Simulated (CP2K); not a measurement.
**How far to go with the k-point mesh: CdTe (R3m, 2 atoms in the cell)**

```yaml
crystal:
  lattice:
    - [4.59580, 0.00000, 0.00000]
    - [2.29790, 3.98008, 0.00000]
    - [2.29790, 1.32669, 3.75245]
  atoms:
    - { symbol: Cd, position: [0.00444, 0.00444, 0.00444] }
    - { symbol: Te, position: [0.25000, 0.25000, 0.25000] }
```

Level of theory: PBE, GPW, DZVP-MOLOPT-SR-GTH basis, GTH-PBE potentials (GTH_POTENTIALS) in CP2K.

Base settings: CUTOFF = 500 Ry; REL_CUTOFF = 60 Ry; SMEAR/METHOD = FERMI_DIRAC; ELECTRONIC_TEMPERATURE = 580.23 K; KPOINTS/SCHEME = MONKHORST-PACK 3 3 3; XC_FUNCTIONAL = PBE; Cd/BASIS_SET = DZVP-MOLOPT-SR-GTH; Cd/POTENTIAL = GTH-PBE-q12; Te/BASIS_SET = DZVP-MOLOPT-SR-GTH; Te/POTENTIAL = GTH-PBE-q6.

Moved along: GAMMA_CENTERED.

The second cell is the first with its lattice scaled by 0.98.

Only quantities that move along the ladder and can be compared are tabulated.

The starting cell has typed, rounded lattice constants, without a prior relaxation at this level. Its lattice was rescaled by up to half a per cent. One atom was moved a little off its site on purpose. Spin-orbit coupling is off. Values carry the incompleteness of an atom-centred basis. In the base run, with a pressure of about 4 GPa the cell is away from its equilibrium volume at this level.

Steps (KPOINTS/SCHEME): MONKHORST-PACK 2 2 2; MONKHORST-PACK 3 3 3; MONKHORST-PACK 4 4 4; MONKHORST-PACK 5 5 5; MONKHORST-PACK 6 6 6; MONKHORST-PACK 7 7 7; MONKHORST-PACK 8 8 8; MONKHORST-PACK 9 9 9; MONKHORST-PACK 10 10 10; MONKHORST-PACK 11 11 11; MONKHORST-PACK 13 13 13; MONKHORST-PACK 14 14 14; MONKHORST-PACK 15 15 15; MONKHORST-PACK 17 17 17.

Problem. What is the coarsest KPOINTS/SCHEME that holds the free energy within 2 meV/atom of the last step, with all finer ones?

Solution. MONKHORST-PACK 7 7 7; the step before is off by 3.2 meV/atom.

Problem. What is the coarsest KPOINTS/SCHEME that holds the energy of the compressed cell less the first within 2 meV/atom of the last step, with all finer ones?

Solution. MONKHORST-PACK 5 5 5; the step before is off by 3.2 meV/atom.

| KPOINTS/SCHEME | free energy less the last step's (meV/atom) | energy of the compressed cell less the first (meV/atom) | pressure (GPa) | gap on the mesh (eV) |
|---|---|---|---|---|
| MONKHORST-PACK 2 2 2 | 646.75 | 106.09 | 6.56 | 0.667 |
| MONKHORST-PACK 3 3 3 | 126.99 | 68.16 | 3.75 | 0.762 |
| MONKHORST-PACK 4 4 4 | 31.83 | 59.72 | 3.13 | 0.788 |
| MONKHORST-PACK 5 5 5 | 9.38 | 57.44 | 2.97 | 0.797 |
| MONKHORST-PACK 6 6 6 | 3.15 | 56.81 | 2.92 | 0.800 |
| MONKHORST-PACK 7 7 7 | 1.18 | 56.62 | 2.91 | 0.802 |
| MONKHORST-PACK 8 8 8 | 0.48 | 56.57 | 2.91 | 0.802 |
| MONKHORST-PACK 9 9 9 | 0.21 | 56.56 | 2.91 | 0.802 |
| MONKHORST-PACK 10 10 10 | 0.10 | 56.56 | 2.91 | 0.802 |
| MONKHORST-PACK 11 11 11 | 0.05 | 56.56 | 2.91 | 0.802 |
| MONKHORST-PACK 13 13 13 | 0.01 | 56.56 | 2.91 | 0.802 |
| MONKHORST-PACK 14 14 14 | 0.01 | 56.56 | 2.91 | 0.802 |
| MONKHORST-PACK 15 15 15 | 0.00 | 56.56 | 2.91 | 0.802 |
| MONKHORST-PACK 17 17 17 | 0.00 | 56.56 | 2.91 | 0.802 |

The energy difference between the two cells stays within 1 meV/atom of the last step's from MONKHORST-PACK 5 5 5 on, the total only from MONKHORST-PACK 8 8 8 on: much of the error is common to both cells and cancels.
